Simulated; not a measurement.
The complex Si vacancy + B on the C site in 4H silicon carbide (the Si(k) site; C(h) 1.89 Å away) and its isolated parts, with the Fermi level 1.10 eV above the valence-band maximum, each in its stable bound charge state.

Method: PBE, PAW (plane waves to 420 eV). Set-up: 96-site cell; 2×2×2 shifted k-points; host gap 2.23 eV; charged states image-corrected; corrections reach 1.1 eV, so highly charged states may be off by several tenths; flagged in the runs: for some of the defects a host whose relaxation on this sampling wasn't shown to rest.

| defect | charge | E_f, elements as references (eV) |
|---|---|---|
| Si vacancy [the Si(h) site] | −1 | 7.20 |
| B on the C site [the C(k) site] | −1 | 1.45 |

Problem. Is the complex bound, by how much, and in which charge state?

Solution. The complex has charge −1 and E_f = 7.75 eV: 7.20 + 1.45 − (7.75) = 0.90 eV, bound. The charge changes by +1 on pairing, so the value moves with the Fermi level.
